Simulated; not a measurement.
# ZnSiP2: band gap against strain

ZnSiP2 (chalcopyrite, I-42d, 18.267 Å³/atom at rest, c along z) under a strain ε along a (axis x), the other axes held. LDA in a plane-wave DFT program (PAW, default set), 420 eV, 9×9×9 Γ-centred mesh, Fermi-Dirac smearing 0.05 eV; ions are relaxed within the symmetry of each cell. Gaps are the smallest over the k-mesh and a band path, without spin-orbit coupling; in all rows the valence edge lies at Γ and the conduction edge at Γ.

Here s stands for strain and Eg for gap.

| strain (%) | gap (eV) |
|---|---|
| 0.00 | 1.114 |
| 0.75 | 1.103 |
| 1.50 | 1.093 |
| 2.25 | 1.084 |
| 3.00 | ? |

Fit Eg of the 4 rows that show it with a straight line. Means: s 1.1250, Eg 1.0985. About the means, the sum of products is -0.037500 and the sum of squares of s is 2.8125; the slope is their ratio. Least squares gives Eg = 1.1135 - 0.01333·s. Residuals (row less fit): 0.0005, -0.0005, -0.0005, 0.0005; standard error 0.0007 (degrees of freedom: 2). Over these rows the gap moves by -1.3 ± 0.04 eV per unit strain.

**Question.** Predict the withheld Eg at s = 3.00 from the fit, and compare with the calculation.

**Answer.** Eg = 1.1135 - 0.01333 × 3.00 = 1.0735 eV. The calculation gives 1.075 eV, 0.0015 eV above the prediction (3.8 % of the range of Eg in the table). The row lies outside the fitted rows, so this is an extrapolation. From the scatter of the fitted rows alone, a prediction at this place has a standard error of 0.0011 eV, so the miss is 1.4 times that.

Rows are the converged runs of the series near zero and its far end; series whose fitted rows scatter by over a few per cent of the range, as at a crossing or softening among them, aren't shown in this form. Most that stay on the fit to the last digits aren't either.
